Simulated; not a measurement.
The reference is SrO in the rock salt structure (space group Fm-3m, No. 225; a = 5.122 Å). Axes: x, y, z lie along the cube axes.

The values are results of plane-wave PAW DFT at the PBEsol level (unnamed code 420 eV), spin-orbit coupling left out, not measurements.

Strains are applied to the cell and any free atomic positions relax; under biaxial strain the out-of-plane vector relaxes too.

One change was made to it. Results:

The pressure (mean of the normal stresses, compression positive) goes from zero to 2.29 GPa; the volume per atom drops by 0.37 Å³ (16.80 Å³ → 16.43 Å³); the smallest direct gap drops by 0.10 eV, from 3.26 eV to 3.16 eV.

Question: What was done to the base?
A. biaxial strain +2.00 %, plane normal [001], relaxed out of plane
B. biaxial strain −1.50 %, plane normal [001], relaxed out of plane
C. biaxial strain +1.50 %, plane normal [001], relaxed out of plane
D. biaxial strain −2.50 %, plane normal [001], relaxed out of plane
E. biaxial strain −2.00 %, plane normal [001], relaxed out of plane

Answer: B, biaxial strain −1.50 %, plane normal [001], relaxed out of plane. For comparison, the pressure in the other runs: biaxial strain −2.00 %, plane normal [001], relaxed out of plane gives 3.17 GPa; biaxial strain +1.50 %, plane normal [001], relaxed out of plane gives -1.87 GPa; biaxial strain +2.00 %, plane normal [001], relaxed out of plane gives -2.40 GPa; biaxial strain −2.50 %, plane normal [001], relaxed out of plane gives 4.09 GPa.

No phonon test of stability was made.
